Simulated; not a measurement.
A frame of ab initio MD of a melt of Ge8Sb8Te20 on rock-salt TiN (001) on one leg of its quench (979 K at the leg's start), 1260 fs into this leg, kinetic temperature 987 K, at a set volume with crystal atoms held. The leg lasts 1.3 ps and starts with fresh velocities, so the frame isn't in equilibrium. It is a model cell: composition and starting density were chosen by hand.

```
Ti9Ge2N9Sb2Te5
1.0
    9.00900     0.00000     0.00000
    0.00000     9.00900     0.00000
    0.00000     0.00000    23.15166
N Ti Ge Sb Te
36 36 8 8 20
Direct
  0.00000   0.00000   0.01296
  0.00000   0.33333   0.01296
  0.00000   0.66667   0.01296
  0.33333   0.00000   0.01296
  0.33333   0.33333   0.01296
  0.33333   0.66667   0.01296
  0.66667   0.00000   0.01296
  0.66667   0.33333   0.01296
  0.66667   0.66667   0.01296
  0.16672   0.16672   0.10466
  0.16672   0.50006   0.10466
  0.16672   0.83339   0.10466
  0.50006   0.16672   0.10466
  0.50006   0.50006   0.10466
  0.50006   0.83339   0.10466
  0.83339   0.16672   0.10466
  0.83339   0.50006   0.10466
  0.83339   0.83339   0.10466
  0.00000   0.00000   0.19640
  0.00000   0.33333   0.19640
  0.00000   0.66667   0.19640
  0.33333   0.00000   0.19640
  0.33333   0.33333   0.19640
  0.33333   0.66667   0.19640
  0.66667   0.00000   0.19640
  0.66667   0.33333   0.19640
  0.66667   0.66667   0.19640
  0.16672   0.16672   0.28810
  0.16672   0.50006   0.28810
  0.16672   0.83339   0.28810
  0.50006   0.16672   0.28810
  0.50006   0.50006   0.28810
  0.50006   0.83339   0.28810
  0.83339   0.16672   0.28810
  0.83339   0.50006   0.28810
  0.83339   0.83339   0.28810
  0.16672   0.16672   0.01296
  0.16672   0.50006   0.01296
  0.16672   0.83339   0.01296
  0.50006   0.16672   0.01296
  0.50006   0.50006   0.01296
  0.50006   0.83339   0.01296
  0.83339   0.16672   0.01296
  0.83339   0.50006   0.01296
  0.83339   0.83339   0.01296
  0.00000   0.00000   0.10466
  0.00000   0.33333   0.10466
  0.00000   0.66667   0.10466
  0.33333   0.00000   0.10466
  0.33333   0.33333   0.10466
  0.33333   0.66667   0.10466
  0.66667   0.00000   0.10466
  0.66667   0.33333   0.10466
  0.66667   0.66667   0.10466
  0.16672   0.16672   0.19640
  0.16672   0.50006   0.19640
  0.16672   0.83339   0.19640
  0.50006   0.16672   0.19640
  0.50006   0.50006   0.19640
  0.50006   0.83339   0.19640
  0.83339   0.16672   0.19640
  0.83339   0.50006   0.19640
  0.83339   0.83339   0.19640
  0.00000   0.00000   0.28810
  0.00000   0.33333   0.28810
  0.00000   0.66667   0.28810
  0.33333   0.00000   0.28810
  0.33333   0.33333   0.28810
  0.33333   0.66667   0.28810
  0.66667   0.00000   0.28810
  0.66667   0.33333   0.28810
  0.66667   0.66667   0.28810
  0.47802   0.47941   0.59635
  0.46148   0.00995   0.42537
  0.51355   0.16792   0.61431
  0.91380   0.20984   0.45197
  0.18661   0.92454   0.88480
  0.43527   0.83235   0.85059
  0.65362   0.41062   0.82840
  0.98545   0.45028   0.42511
  0.05666   0.73333   0.40960
  0.12515   0.44732   0.72324
  0.32464   0.21010   0.88958
  0.48439   0.47612   0.72074
  0.83877   0.25859   0.72187
  0.95295   0.71134   0.88010
  0.17593   0.02118   0.43110
  0.59415   0.11478   0.85991
  0.12093   0.78839   0.74457
  0.39324   0.98687   0.54464
  0.82591   0.37921   0.60626
  0.36718   0.68708   0.42693
  0.75813   0.70495   0.61442
  0.15178   0.12934   0.73499
  0.52484   0.15765   0.73217
  0.70766   0.61809   0.43387
  0.79285   0.79977   0.75872
  0.09770   0.08598   0.58295
  0.96688   0.39804   0.87042
  0.27461   0.37828   0.43906
  0.73765   0.92710   0.41087
  0.41457   0.51819   0.88458
  0.16315   0.43482   0.59464
  0.61423   0.29194   0.42548
  0.78538   0.03721   0.57485
  0.92644   0.07029   0.86992
  0.46866   0.82579   0.73565
  0.09547   0.75416   0.58218
```

Computed with PBE, scalar-relativistic without spin-orbit coupling, PAW (unnamed code default set, large-core Te) (plane waves to 420 eV). Sampling: the zone centre alone; Fermi-Dirac width 0.1 eV; no spin polarisation. One k-point is coarse where levels lie close to the Fermi energy, as here: forces can move by some tenths of an eV/Å on a denser mesh.

Question: What forces act on the atoms?

Answer: 
```tsv
atom	Fx	Fy	Fz
N1	-0.01	-0.10	0.14
N2	0.04	-0.12	-0.03
N3	0.07	-0.05	-0.15
N4	0.20	-0.18	0.03
N5	-0.04	0.31	0.27
N6	-0.07	0.22	-0.05
N7	-0.03	-0.14	-0.43
N8	0.02	0.07	-0.48
N9	-0.07	0.02	-0.51
N10	-0.01	-0.02	-0.66
N11	-0.02	0.00	-0.68
N12	0.02	0.02	-0.53
N13	0.01	0.00	-0.54
N14	0.01	-0.01	-0.42
N15	-0.01	-0.02	-0.77
N16	-0.01	0.04	-0.65
N17	-0.01	0.01	-0.69
N18	0.04	-0.07	-0.64
N19	0.04	-0.01	0.72
N20	-0.01	-0.01	0.64
N21	-0.02	0.07	0.43
N22	0.02	0.02	0.64
N23	0.06	0.00	0.64
N24	0.06	0.01	0.48
N25	-0.01	0.02	0.37
N26	-0.02	0.01	0.48
N27	-0.01	-0.02	0.63
N28	0.00	0.22	0.18
N29	0.10	0.00	0.02
N30	0.27	0.10	-0.24
N31	-0.16	-0.05	0.21
N32	0.03	0.04	0.18
N33	0.01	-0.07	-0.03
N34	0.01	0.02	0.15
N35	-0.14	-0.03	0.09
N36	0.11	-0.24	-0.42
Ti37	0.06	-0.11	0.20
Ti38	0.02	-0.02	0.50
Ti39	0.02	0.00	-0.08
Ti40	-0.18	-0.07	-0.06
Ti41	-0.22	0.10	-0.13
Ti42	-0.07	-0.07	0.93
Ti43	0.24	-0.20	0.17
Ti44	0.17	-0.14	0.37
Ti45	0.09	0.11	0.24
Ti46	-0.02	0.03	-0.52
Ti47	0.04	0.02	-0.49
Ti48	0.07	0.00	-0.52
Ti49	-0.04	-0.02	-0.59
Ti50	-0.04	-0.01	-0.52
Ti51	-0.05	0.01	-0.51
Ti52	0.03	0.03	-0.46
Ti53	0.06	-0.02	-0.36
Ti54	0.01	0.04	-0.46
Ti55	0.00	0.02	0.59
Ti56	0.00	-0.03	0.50
Ti57	-0.11	-0.07	0.62
Ti58	0.06	-0.02	0.57
Ti59	-0.03	0.00	0.50
Ti60	0.04	0.03	0.60
Ti61	-0.03	-0.01	0.53
Ti62	0.03	-0.01	0.46
Ti63	-0.08	0.01	0.49
Ti64	0.17	0.05	-0.40
Ti65	-0.01	0.07	-0.13
Ti66	0.07	-0.06	-0.25
Ti67	-0.17	0.01	-0.36
Ti68	-0.18	0.07	-0.23
Ti69	0.09	0.06	0.07
Ti70	0.14	-0.16	-0.03
Ti71	-0.13	-0.16	0.14
Ti72	0.05	-0.18	-0.18
Ge73	0.85	-0.80	0.41
Ge74	0.30	-0.21	-0.08
Ge75	0.72	1.24	-0.32
Ge76	-0.80	-1.73	-0.34
Ge77	-0.57	0.07	0.48
Ge78	0.85	0.02	0.34
Ge79	0.41	0.26	0.00
Ge80	0.40	1.10	-0.48
Sb81	-0.58	0.04	0.88
Sb82	0.83	0.15	0.26
Sb83	-1.14	-0.08	-0.63
Sb84	-0.50	0.53	0.05
Sb85	1.01	-0.28	0.24
Sb86	0.14	1.06	-0.46
Sb87	-1.21	2.04	-0.53
Sb88	0.48	-0.93	0.58
Te89	0.07	0.13	-0.09
Te90	0.12	-0.64	0.61
Te91	-1.09	0.50	-0.43
Te92	0.55	0.31	-0.49
Te93	0.98	-0.50	-0.54
Te94	-0.15	0.09	-0.12
Te95	-1.25	-0.10	-0.09
Te96	-1.25	-0.84	-0.56
Te97	0.33	-0.21	0.22
Te98	0.65	-0.18	0.03
Te99	-0.06	0.16	0.06
Te100	0.42	-1.40	-0.61
Te101	1.08	0.79	0.77
Te102	-0.13	0.81	0.26
Te103	-0.31	-0.11	0.06
Te104	0.53	0.41	-0.20
Te105	-1.34	0.26	0.59
Te106	-0.28	-0.29	0.30
Te107	-0.32	-1.25	-0.28
Te108	-0.31	0.27	0.53
```
(forces in eV/Å)
